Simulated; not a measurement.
rock salt GaN, (110) cell (GaN held in this type, which need not be the stable form), on its own PBE lattice.

```xyz
4
Lattice="3.0181 0.0000 0.0000 0.0000 4.2682 0.0000 0.0000 0.0000 3.0181" Properties=species:S:1:pos:R:3 pbc="T T T"
Ga     0.0000     0.0000     0.0000
N      0.0000     2.1341     0.0000
Ga     1.5090     2.1341     1.5090
N      1.5090     0.0000     1.5090
```

Methods: PBE (plane waves to 420 eV, PAW); HSE06 (plane waves to 420 eV, PAW). Geometries and values that name no level are of the first. No spin–orbit coupling; PBE gaps are too small against experiment. Its k-point mesh 10×7×10, Fermi–Dirac width 0.01 eV. HSE06 ran on meshes of its own (7×5×7); its edges and gaps are taken over the mesh and over extra points off it, mostly where PBE has its edges.

All levels ran on one geometry.

| level | mesh | gap (eV) | valence edge over the mean potential (eV) | conduction edge (eV) |
|---|---|---|---|---|
| PBE | 10×7×10 | 0.41 | 6.46 | 6.87 |
| HSE06 | 7×5×7 | ___ | ___ | ___ |

Q: Some entries are withheld; supply them.

A: 
- HSE06, gap (eV): 1.62
- HSE06, valence edge over the mean potential (eV): 5.71
- HSE06, conduction edge (eV): 7.34
